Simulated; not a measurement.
Input and output of a self-consistent single point for CoSb3 (Im-3, 16 atoms in the cell) (unnamed code).

Method of the run: PBE, PAW files (plane waves; the unnamed code).

```
CELL_PARAMETERS angstrom
     -4.48133     4.48133     4.48133
      4.48133    -4.48133     4.48133
      4.48133     4.48133    -4.48133
ATOMIC_POSITIONS crystal
  Co 0.00000 0.00000 0.50000
  Co 0.50000 0.50000 0.50000
  Co 0.00000 0.50000 0.00000
  Co 0.50000 0.00000 0.00000
  Sb 0.84126 0.17511 0.33385
  Sb 0.15874 0.82489 0.66615
  Sb 0.84126 0.50741 0.66615
  Sb 0.15874 0.49259 0.33385
  Sb 0.33385 0.84126 0.17511
  Sb 0.66615 0.15874 0.82489
  Sb 0.66615 0.84126 0.50741
  Sb 0.33385 0.15874 0.49259
  Sb 0.17511 0.33385 0.84126
  Sb 0.82489 0.66615 0.15874
  Sb 0.50741 0.66615 0.84126
  Sb 0.49259 0.33385 0.15874
```

Reference input (self-consistent single point, DFT, PBE, plane waves, PAW files): kpoints.mp_grid.grid = 3 3 3; hamiltonian.xc = pbe; hamiltonian.pseudopotentials = {kind: paw} (the program's default PAW files); scf.occupations.method = gaussian; scf.occupations.width = 0.0147 Ry. This run's input differs from it in these lines:

Unnamed-code input:
```diff
@@ -24,3 +24,3 @@
 kpoints:
-  mp_grid: { grid: [3, 3, 3] }
+  mp_grid: { grid: [3, 3, 3], shift: [0.0, 0.0, 0.5] }
 hamiltonian:
```

Log, with long lists cut:

```
SCF iter   1: F=—  HF=-98346.282330 eV  |F-HF|=—  |Δ(HF+E_count)|=         —  Δρ=2.25e-1  dr2=2.00e2  ethr=3.10e-3  ⟨swp⟩=6.5  Hψ=5767  notcnv=0  defer=1
all-band conjugate gradients solve this SCF's bands
preconditioner: auto → LDOS
SCF iter   2: F=—  HF=-98406.788639 eV  |F-HF|=—  |Δ(HF+E_count)|=    6.05e1  Δρ=6.18e-1  dr2=1.23e3  ethr=3.10e-3  ⟨swp⟩=6.9  Hψ=3657  notcnv=0  defer=159  recentre
   [... lines left out ...]
SCF iter   9: F=—  HF=-98322.086085 eV  |F-HF|=—  |Δ(HF+E_count)|=   6.21e-7  Δρ=2.33e-4  dr2=2.81e-4  ethr=3.32e-7  ⟨swp⟩=2.0  Hψ=1818  notcnv=0  defer=155
SCF iter  10: F=—  HF=-98322.086064 eV  |F-HF|=—  |Δ(HF+E_count)|=   2.13e-5  Δρ=4.63e-5  dr2=6.37e-6  ethr=1.13e-7  ⟨swp⟩=2.0  Hψ=1587  notcnv=0  defer=155
SCF iter  11: F=—  HF=-98322.085982 eV  |F-HF|=—  |Δ(HF+E_count)|=   8.24e-5  Δρ=6.49e-6  dr2=1.80e-7  ethr=2.57e-9  ⟨swp⟩=2.0  Hψ=1820  notcnv=0  defer=155
SCF iter  12: F=-98322.085982 eV  HF=-98322.085982 eV  |F-HF|=1.65e-8  |Δ(HF+E_count)|=   4.38e-8  Δρ=2.64e-6  dr2=2.46e-8  ethr=4.03e-11  ⟨swp⟩=12.5  Hψ=7284  notcnv=0
SCF 1 converged in 12 iterations: F = -98322.085982 eV  dr2 = 2.46e-8
Free energy (F): -98322.085982 eV
Internal energy: -98322.085149 eV  (E = F + TS)
E sigma→0 (E₀):  -98322.085565 eV
Entropy (-TS):   -0.000832 eV (-0.052 meV/atom)
Fermi energy:    12.688978 eV
--- Forces (eV/Å), atoms counted from 1 ---
  atom   1  Co     0.00000000     0.00000000     0.00000000
  atom   2  Co     0.00000000     0.00000000     0.00000000
  atom   3  Co     0.00000000     0.00000000    -0.00000000
  atom   4  Co     0.00000000    -0.00000000    -0.00000000
  atom   5  Sb    -0.03753883     0.00583169    -0.06568623
  atom   6  Sb     0.03753883    -0.00583169     0.06568623
  atom   7  Sb     0.03753883    -0.00583169    -0.06568623
  atom   8  Sb    -0.03753883     0.00583169     0.06568623
   [... lines left out ...]
  atom  16  Sb    -0.00612013     0.06897300    -0.04028257
--- Stress (GPa, compression-positive) ---
        4.922173      -0.055086       0.000000
       -0.055086       4.964155       0.000000
        0.000000       0.000000       4.945167
  P = ⅓ Tr σ = 4.9438 GPa (49.438 kbar)
  The stress holds the Pulay correction. Without it, at fixed plane waves, as pw.x and ABINIT print it: P = 4.9071 GPa
```

The run converged in 12 iterations. Against the reference run the free energy is nearly the same (within 1 meV/atom), the pressure moves little (4.98 to 4.94 GPa) and the largest force goes from 0.073 to 0.081 eV/Å.

The starting cell comes from a database of computed structures (which also holds hypothetical and non-ambient phases and stackings), without a prior relaxation at this level. Its lattice was rescaled by a random factor within 2.5 % of one. Spin-orbit coupling is off. The unnamed code's pressure includes its estimate of the finite-basis (Pulay) stress. The shifted mesh does not hold Γ, so a gap read on it misses any band edge there.

The mesh has a lower symmetry than the crystal, so small forces and shears that the space group forbids can appear.

The differences from the reference run come from the k-point sampling: a 3×3×3 mesh is coarse, and shifting it along one axis only breaks the cubic symmetry.
